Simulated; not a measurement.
**Short convergence ladders for a (110) slab of CoGa (cut from a parent of space group no. 221; 10 atoms in the cell)**

```yaml
crystal:
  lattice:
    - [2.88864, 0.00000, 0.00000]
    - [0.00000, 4.08515, 0.00000]
    - [0.00000, 0.00000, 22.17029]
  atoms:
    - { symbol: Ga, position: [0.50000, 0.25000, 0.31574] }
    - { symbol: Co, position: [0.00000, 0.75000, 0.31574] }
    - { symbol: Ga, position: [0.50000, 0.75000, 0.40787] }
    - { symbol: Co, position: [0.00000, 0.25000, 0.40787] }
    - { symbol: Ga, position: [0.50000, 0.25000, 0.50000] }
    - { symbol: Co, position: [0.00000, 0.75000, 0.50000] }
    - { symbol: Ga, position: [0.50000, 0.75000, 0.59213] }
    - { symbol: Co, position: [0.00000, 0.25000, 0.59213] }
    - { symbol: Ga, position: [0.50000, 0.25000, 0.68426] }
    - { symbol: Co, position: [0.00000, 0.75000, 0.68426] }
```

Base method: PBE (plane waves, PAW).

Base settings: basis.ecutwfc = 420 eV; kpoints.mp_grid.grid = 5 4 1; hamiltonian.xc = pbe; hamiltonian.pseudopotentials = {kind: paw} (the program's default PAW files); scf.occupations.method = gaussian; scf.occupations.width = 0.1 eV.

The count of work is k-points × plane waves × bands × iterations; it is no time. 

**The vacuum**

The mesh stays at the base's, so the ladder's end is converged at best in this setting alone.

Only quantities that move along the ladder and can be compared are tabulated.

```tsv
vacuum between outermost atoms (Å)	free energy less the last step's (meV/atom)	largest difference of a force vector from the last step's (eV/Å)	count of work / last
3.0	-86.67	0.690	0.24
4.0	-22.50	0.361	0.29
5.0	-4.24	0.083	0.31
6.0	-1.02	0.013	0.34
7.0	-0.32	0.003	0.36
8.0	-0.10	0.001	0.39
10.0	-0.01	0.000	0.48
12.0	-0.01	0.000	0.53
14.0	0.01	0.000	0.53
17.0	0.01	0.000	0.60
20.0	0.00	0.000	0.74
25.0	0.00	0.000	0.87
30.0	0.00	0.000	1.0
```

Smallest vacuum between outermost atoms (Å) that holds the free energy within 0.5 meV/atom of the last step, with all finer ones: 7.0, at 0.36 of the last step's count of work; the step before is off by 1.0 meV/atom.

Smallest vacuum between outermost atoms (Å) that holds the forces within 0.005 eV/Å of the last step, with all finer ones: 7.0, at 0.36 of the last step's count of work; the step before is off by 0.013 eV/Å.

**The plane-wave cutoff**

The mesh stays at the base's, so the ladder's end is converged at best in this setting alone.

Only quantities that move along the ladder and can be compared are tabulated.

| basis.ecutwfc | free energy less the last step's (meV/atom) | largest difference of a force vector from the last step's (eV/Å) | count of work / last |
|---|---|---|---|
| 210 eV | 10530.82 | 1.138 | 0.19 |
| 250 eV | 2622.38 | 0.331 | 0.23 |
| 295 eV | 458.11 | 0.135 | 0.24 |
| 355 eV | 20.58 | 0.011 | 0.30 |
| 420 eV | 2.99 | 0.001 | 0.35 |
| 505 eV | 0.85 | 0.001 | 0.47 |
| 630 eV | 0.27 | 0.000 | 0.65 |
| 840 eV | 0.00 | 0.000 | 1.0 |

Coarsest basis.ecutwfc that holds the free energy within 2 meV/atom of the last step, with all finer ones: 505 eV; the step before is off by 3.0 meV/atom.

Coarsest basis.ecutwfc that holds the forces within 0.01 eV/Å of the last step, with all finer ones: 420 eV, at 0.35 of the last step's count of work; the step before is off by 0.011 eV/Å.

On the base run: the starting cell has typed, rounded lattice constants, without a prior relaxation at this level. The slab is cut from that crystal, and its faces are unrelaxed. Its lattice was rescaled by up to half a per cent. Spin polarisation is off. Without a gap this mesh is coarse (it stands for a supercell whose shortest in-plane vector is 14 Å).

Left out of this page: 1 run of the series outside the window shown, repeating another row's setting, or not comparable.

Keys are those of the program.
